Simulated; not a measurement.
Ni3Sn: pressure series

Consider Ni₃Sn (space group P6_3/mmc, No. 194; non-magnetic).

```cif
data_Ni6Sn2
_chemical_formula_sum 'Ni6 Sn2'
_space_group_name_H-M_alt 'P 1'
_space_group_IT_number 1
_cell_length_a 5.23130
_cell_length_b 5.23130
_cell_length_c 4.19256
_cell_angle_alpha 90.000
_cell_angle_beta 90.000
_cell_angle_gamma 120.000
loop_
_space_group_symop_operation_xyz
  'x, y, z'
loop_
_atom_site_label
_atom_site_type_symbol
_atom_site_fract_x
_atom_site_fract_y
_atom_site_fract_z
_atom_site_occupancy
Ni1 Ni 0.84049 0.68097 0.25000 1
Ni2 Ni 0.15951 0.31903 0.75000 1
Ni3 Ni 0.15951 0.84049 0.75000 1
Ni4 Ni 0.84049 0.15951 0.25000 1
Ni5 Ni 0.31903 0.15951 0.25000 1
Ni6 Ni 0.68097 0.84049 0.75000 1
Sn1 Sn 0.33333 0.66667 0.25000 1
Sn2 Sn 0.66667 0.33333 0.75000 1
```

Cell and atoms are relaxed at each pressure.

Computed with plane-wave PAW DFT at the PBEsol level (unnamed code 420 eV), no SOC.

Notes on the quantities. enthalpy: H = E + PV relative to the base's energy.

```csv
variant,volume per atom,enthalpy
base,12.42 Å³,–
pressure −2 GPa,12.56 Å³,-0.16 eV/atom
pressure −1 GPa,12.49 Å³,-0.08 eV/atom
pressure 0.3 GPa,12.40 Å³,+0.02 eV/atom
pressure 0.7 GPa,12.38 Å³,+0.05 eV/atom
pressure 1.5 GPa,12.32 Å³,+0.12 eV/atom
pressure 3 GPa,12.23 Å³,+0.23 eV/atom
pressure 5 GPa,12.12 Å³,+0.38 eV/atom
pressure 7.5 GPa,11.98 Å³,+0.57 eV/atom
pressure 10 GPa,11.85 Å³,+0.76 eV/atom
```

Load acts through the strain it causes; cell and atoms are relaxed under it. No phonon test of stability was made. No other phases were tried under pressure. Starting moments died away, wholly or in part, for the base; another magnetic solution may exist. The final runs are not spin-polarised.
